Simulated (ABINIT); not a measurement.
A self-consistent single point of CdSe (R3m, 2 atoms in the cell) with ABINIT

Method of the run: LDA (PW92), PAW (JTH v2.0 LDA PAW) (plane waves; ABINIT).

Input:

```
# CdSe, JTH v2.0 LDA PAW
pp_dirpath "./"
pseudos "Cd.LDA_PW-JTH.xml, Se.LDA_PW-JTH.xml"
acell 3*1.0 Angstrom
rprim
        -0.0000000000    3.0401250000    3.0401250000
         3.0401250000   -0.0000000000    3.0401250000
         3.0401250000    3.0401250000   -0.0000000000
natom 2
ntypat 2
znucl 48 34
typat 1 2
xcart
         0.0545545545    0.0545545545    0.0545545545
         2.8725018173    2.8725018173    2.8725018173
ecut 40 Ry
pawecutdg 80 Ry
pawxcdev 0
ixc 7
occopt 3
tsmear 0.00036749
nband 14
kptopt 1
ngkpt 4 4 4
nshiftk 1
shiftk 0 0 0
nstep 80
tolvrs 1.0e-12
prtwf 0
prtden 0
prtvol 1
```

Log, with long lists cut:

```
 Symmetries : space group R3 m (#160); Bravais hR (rhombohedral)

 -outvars: echo values of preprocessed input variables --------
            acell      1.8897261329E+00  1.8897261329E+00  1.8897261329E+00 Bohr
             ecut      2.00000000E+01 Hartree
              ixc           7
         kptrlatt        4    0    0      0    4    0      0    0    4
          kptrlen      3.24986484E+01
            natom           2
            nband          14
            ngfft          36      36      36
          ngfftdg          48      48      48
             nkpt          13
            nstep          80
             nsym           6
           ntypat           2
           occopt           3
        pawecutdg      4.00000000E+01 Hartree
         pawxcdev           0
            rprim     -0.0000000000E+00  3.0401250000E+00  3.0401250000E+00
                       3.0401250000E+00 -0.0000000000E+00  3.0401250000E+00
                       3.0401250000E+00  3.0401250000E+00 -0.0000000000E+00
          spgroup         160
           tolvrs      1.00000000E-12
           tsmear      3.67490000E-04 Hartree
            typat      1  2
           useylm           1
             xred      4.7479999780E-03  4.7479999780E-03  4.7479999780E-03
                       2.4999999891E-01  2.4999999891E-01  2.4999999891E-01
            znucl       48.00000   34.00000

== DATASET  1 ==================================================================

 Exchange-correlation functional for the present dataset will be:
  LDA: Perdew-Wang 92 LSD fit to Ceperley-Alder data - ixc=7
 Citation for XC functional:
  J.P.Perdew and Y.Wang, PRB 45, 13244 (1992)

 Real(R)+Recip(G) space primitive vectors, cartesian coordinates (Bohr,Bohr^-1):
 R(1)=  0.0000000  5.7450037  5.7450037  G(1)= -0.0870321  0.0870321  0.0870321
 R(2)=  5.7450037  0.0000000  5.7450037  G(2)=  0.0870321 -0.0870321  0.0870321
 R(3)=  5.7450037  5.7450037  0.0000000  G(3)=  0.0870321  0.0870321 -0.0870321
 Unit cell volume ucvol=  3.7922846E+02 bohr^3
 Angles (23,13,12)=  6.00000000E+01  6.00000000E+01  6.00000000E+01 degrees

 Coarse grid specifications (used for wave-functions):

 getcut: wavevector=  0.0000  0.0000  0.0000  ngfft=  36  36  36
         ecut(hartree)=     20.000   => boxcut(ratio)=   2.20098

 Fine grid specifications (used for densities):

 getcut: wavevector=  0.0000  0.0000  0.0000  ngfft=  48  48  48
         ecut(hartree)=     40.000   => boxcut(ratio)=   2.07511

   1.00008315E+03                                ecore*ucvol(ha*bohr**3)

_setup2: Arith. and geom. avg. npw (full set) are    1622.047    1622.036

--- !BeginCycle
solver: {iscf: 17, nstep: 80, nline: 4, wfoptalg: 10, }
tolerances: {tolvrs: 1.00E-12, }
...

     iter   Etot(hartree)      deltaE(h)  residm     nres2
 ETOT  1  -57.320140799026    -5.732E+01 2.583E-01 4.169E+00
 ETOT  2  -57.390629420074    -7.049E-02 5.526E-03 7.211E-01
 ETOT  3  -57.390500398537     1.290E-04 2.436E-03 2.575E-01
 ETOT  4  -57.390852313461    -3.519E-04 2.651E-03 4.489E-02
 ETOT  5  -57.390985665399    -1.334E-04 2.163E-02 7.542E-04
 ETOT  6  -57.391016484204    -3.082E-05 6.681E-04 5.485E-05
   [... 24 lines left out ...]
 ETOT 31  -57.391025697894    -7.674E-13 6.152E-07 1.285E-11
 ETOT 32  -57.391025697894     3.766E-13 4.091E-07 1.212E-11
 ETOT 33  -57.391025697893     2.842E-13 3.799E-07 2.376E-11
 ETOT 34  -57.391025697894    -7.816E-13 2.535E-07 7.713E-12
 ETOT 35  -57.391025697895    -4.974E-13 2.355E-07 2.063E-13

 At SCF step   35       nres2   =  2.06E-13 < tolvrs=  1.00E-12 =>converged.

 Cartesian components of stress tensor (hartree/bohr^3)
  sigma(1 1)=  5.64050580E-05  sigma(3 2)= -1.64547062E-05
  sigma(2 2)=  5.64050580E-05  sigma(3 1)= -1.64547062E-05
  sigma(3 3)=  5.64050580E-05  sigma(2 1)= -1.64547062E-05

 ----iterations are completed or convergence reached----

 reduced coordinates (array xred) for    2 atoms
       0.004747999978      0.004747999978      0.004747999978
       0.249999998906      0.249999998906      0.249999998906
 cartesian forces (eV/Angstrom) at end:
    1     -0.14676136053102    -0.14676136053102    -0.14676136053102
    2      0.14676136053102     0.14676136053102     0.14676136053102
 frms,max,avg= 1.4676136E-01 1.4676136E-01  -7.209E-06 -7.209E-06 -7.209E-06 e/A
 length scales=  1.889726132886  1.889726132886  1.889726132886 bohr
              =  1.000000000000  1.000000000000  1.000000000000 angstroms
 Fermi (or HOMO) energy (hartree) =   0.05442   Average Vxc (hartree)=  -0.33656
 Eigenvalues (hartree) for nkpt=  13  k points:
 kpt#   1, nband= 14, wtk=  0.01563, kpt=  0.0000  0.0000  0.0000 (reduced coord)
  -0.41794   -0.24582   -0.24399   -0.24399   -0.23072   -0.23072    0.04687    0.04902
   0.04902    0.05956    0.25983    0.25983    0.26204    0.39601
      occupation numbers for kpt#   1
   2.00000    2.00000    2.00000    2.00000    2.00000    2.00000    2.00000    2.00000
   2.00000    0.00000    0.00000    0.00000    0.00000    0.00000
 prteigrs : prtvol=0 or 1, do not print more k-points.

--- !EnergyTerms
comment             : Components of total free energy in Hartree
kinetic             :  1.62588464285511E+01
hartree             :  1.48043377728612E+01
xc                  : -9.48341829433625E+00
Ewald energy        : -4.09341595679822E+01
psp_core            :  2.63715214932042E+00
local_psp           : -4.49757937158500E+01
spherical_terms     :  4.30200954008352E+00
internal            : -5.73910256873522E+01
'-kT*entropy'       : -2.94426439666849E-10
total_energy        : -5.73910256876466E+01
total_energy_eV     : -1.56168923010567E+03
...

-Cartesian components of stress tensor (GPa)         [Pressure= -1.6595E+00 GPa]
- sigma(1 1)=  1.65949382E+00  sigma(3 2)= -4.84114088E-01
- sigma(2 2)=  1.65949382E+00  sigma(3 1)= -4.84114088E-01
- sigma(3 3)=  1.65949382E+00  sigma(2 1)= -4.84114088E-01

 Calculation completed.
```

The run converged in 35 iterations.

The starting cell has typed, rounded lattice constants, without a prior relaxation at this level. Its lattice was rescaled by up to half a per cent. One atom was moved a little off its site on purpose.

Cost on one core of a shared machine: roughly 40 s.
